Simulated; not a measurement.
A periodic model of amorphous Mg10Si10Te30: The frame is taken from the quench, at a set temperature of 300 K (mean kinetic temperature of the stretch 309 K), run with the CHGNet potential and a short-range wall. The volume is set by the preparation, not predicted. It is a model cell: composition and starting density were chosen by hand, and all elements were melted together. Levels lie close to the Fermi energy in this frame, and no moments were tried. The stretch lasted under a few ps.

```
CELL_PARAMETERS angstrom
     11.53534     0.00000     0.00000
      0.00000    11.53534     0.00000
      0.00000     0.00000    11.53534
ATOMIC_POSITIONS crystal
  Mg 0.24235 0.97248 0.25000
  Mg 0.21452 0.38897 0.08134
  Mg 0.57961 0.10917 0.21878
  Mg 0.17356 0.97763 0.67926
  Mg 0.58906 0.27688 0.80278
  Mg 0.23310 0.25642 0.57149
  Mg 0.99888 0.60990 0.33308
  Mg 0.24955 0.76687 0.02472
  Mg 0.90981 0.26956 0.51837
  Mg 0.19641 0.57375 0.69066
  Si 0.63814 0.97985 0.52120
  Si 0.53142 0.63004 0.19651
  Si 0.62803 0.38481 0.36974
  Si 0.61340 0.58722 0.85173
  Si 0.60735 0.44339 0.17651
  Si 0.67393 0.79329 0.13072
  Si 0.71725 0.49876 0.01625
  Si 0.83878 0.35242 0.96160
  Si 0.59835 0.77861 0.93494
  Si 0.60816 0.81283 0.63446
  Te 0.86013 0.95016 0.04136
  Te 0.72747 0.15248 0.62406
  Te 0.71359 0.15884 0.97892
  Te 0.42874 0.48972 0.76941
  Te 0.02859 0.78038 0.54814
  Te 0.76510 0.87764 0.80917
  Te 0.00694 0.14511 0.77384
  Te 0.27913 0.74859 0.55740
  Te 0.37880 0.14428 0.75004
  Te 0.07851 0.10067 0.43757
  Te 0.10907 0.96400 0.90299
  Te 0.11760 0.19221 0.20242
  Te 0.74321 0.94728 0.32292
  Te 0.41939 0.82708 0.74893
  Te 0.75563 0.54885 0.44649
  Te 0.12789 0.57552 0.93979
  Te 0.30925 0.59615 0.22699
  Te 0.83988 0.64332 0.12604
  Te 0.41144 0.95649 0.07884
  Te 0.45168 0.31430 0.08846
  Te 0.19176 0.28814 0.84128
  Te 0.44943 0.04737 0.41363
  Te 0.96540 0.67192 0.75903
  Te 0.55019 0.70036 0.41305
  Te 0.08432 0.43229 0.52069
  Te 0.48096 0.36558 0.53226
  Te 0.07927 0.81209 0.21858
  Te 0.77951 0.44016 0.76846
  Te 0.00811 0.41037 0.20961
  Te 0.78899 0.22753 0.31165
```

Method: PBE-D3(BJ), scalar-relativistic without spin-orbit coupling, PAW (unnamed code default set, large-core Te) (plane waves to 420 eV). Sampling: one k-point at (1/4, 1/4, 1/4); Fermi-Dirac width 0.05 eV; no spin polarisation. One k-point is coarse where levels lie close to the Fermi energy, as here: forces can move by some tenths of an eV/Å on a denser mesh.

Question: What static pressure (without the ions' kinetic part) does the frame have on this sampling and cutoff?

Answer: -5.9 kbar

Question: Which atoms bear the largest forces, and how large is the r.m.s. force component?

Answer: Si18 (1.36 eV/Å along [0.78, -0.59, 0.18]), Te48 (1.29 eV/Å along [0.04, 0.05, -1.00]), Te31 (1.19 eV/Å along [0.31, -0.66, 0.68]), Si11 (1.01 eV/Å along [-0.66, 0.38, -0.64]), Te29 (0.97 eV/Å along [-0.90, -0.40, -0.14]), Te49 (0.96 eV/Å along [-0.61, 0.04, -0.79]), Te25 (0.95 eV/Å along [-0.81, 0.51, -0.30]), Si17 (0.94 eV/Å along [-0.75, -0.15, 0.64]). The r.m.s. component is 0.45 eV/Å.
